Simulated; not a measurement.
wurtzite AlN, (0001) cell, strained to GaN +3.0% (held in plane at the lattice of GaN strained by +3 %): strain +5.89 and +5.89 % in plane, -4.11 % along the normal after relaxing.

```
CELL_PARAMETERS angstrom
      3.31469     0.00000     0.00000
     -1.65734     2.87060     0.00000
      0.00000     0.00000     4.81231
ATOMIC_POSITIONS crystal
  Al 0.33333 0.66667 0.98811
  N  0.33333 0.66667 0.38789
  Al 0.66667 0.33333 0.48811
  N  0.66667 0.33333 0.88789
```

Methods: PBE (plane waves to 420 eV, PAW); r2SCAN (plane waves to 500 eV, PAW); PBE with spin-orbit coupling (plane waves to 420 eV, PAW); HSE06 (plane waves to 420 eV, PAW); HSE06 with spin-orbit coupling (plane waves to 420 eV, PAW). Geometries and values that name no level are of the first. Values not marked SOC have no spin–orbit coupling; PBE gaps are too small against experiment. Its k-point mesh 12×12×7, Fermi–Dirac width 0.01 eV. HSE06 ran on meshes of its own (9×9×4, 6×6×4); its edges and gaps are taken over the mesh and over extra points off it, mostly where PBE has its edges.

All levels ran on one geometry.

| level | mesh | gap (eV) | valence edge over the mean potential (eV) | conduction edge (eV) |
|---|---|---|---|---|
| PBE | 12×12×7 | 2.93 | 3.62 | 6.55 |
| r2SCAN | 12×12×7 | 3.50 | 3.39 | 6.90 |
| HSE06 | 9×9×4 | 4.20 | 2.74 | 6.94 |
| PBE+SOC | 12×12×7 | 2.93 | 3.62 | 6.55 |
| HSE06+SOC | 6×6×4 | 4.20 | 2.74 | 6.94 |
